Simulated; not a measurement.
# KNbO3: response to strain

The reference is KNbO$_{3}$ in the cubic perovskite structure (space group Pm-3m, No. 221).

```
KNbO3
1.0
    3.99620     0.00000     0.00000
    0.00000     3.99620     0.00000
    0.00000     0.00000     3.99620
K Nb O
1 1 3
Direct
  0.00000   0.00000   0.00000
  0.50000   0.50000   0.50000
  0.00000   0.50000   0.50000
  0.50000   0.50000   0.00000
  0.50000   0.00000   0.50000
```

Strains are applied to the cell and any free atomic positions relax.

Level of theory: r2SCAN, PAW, 500 eV (scalar-relativistic without spin-orbit coupling).

```tsv
isotropic strain (%)	band gap (eV)
-1.17	2.03
0	1.95
1.5	?
5.32	1.57
```

Q: Fit E_g = E₀ + Dε (ε in %) to the rows shown and predict the withheld row.

A: Least squares on the printed values gives E₀ = 1.95 eV, D = -71.0 meV per % of strain (largest residual 0.00 eV); this predicts 1.84 eV, and the run gives 1.84 eV, in agreement.

Stability against distortions was not tested. Many cubic perovskites are stable only at high temperature; tilts and polar distortions were not tested. This is not the structure that KNbO3 has at room temperature and ambient pressure.
